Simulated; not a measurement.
Structures of equal composition on the (310) surface of germanium: no caps; rebonded: 2 pairs of surface atoms bonded, no caps. The slabs share one bottom face, and each structure is named by its start. These are constructed structures in small cells; real faces may alloy, dewet or reconstruct in larger ones, and not all known structures of the face are among them. Slabs of about 11 Å with all that they carry, Fermi-Dirac smearing of 0.025 eV. Bottom of the slabs: built like the top, H on every dangling bond, free. Relaxed from the named starts with such symmetry as they have, on meshes of like density; energies extrapolated to zero smearing; no spin-orbit coupling, no U. Spin-polarised runs, if any, are marked in brackets, and their order is one that fits the cell; the others ran without spin.

Method: r2SCAN, at the PBE geometry (plane waves to 500 eV, PAW).

Task: Rank these by energy per 1x1 cell (lowest first), as r2SCAN, at the PBE geometry gives it.

Result: no caps (0.000 eV (1 Ge–Ge bonds formed; like top atoms buckled by 0.8 Å)), rebonded: 2 pairs of surface atoms bonded, no caps (0.016 eV (2 Ge–Ge bonds formed))
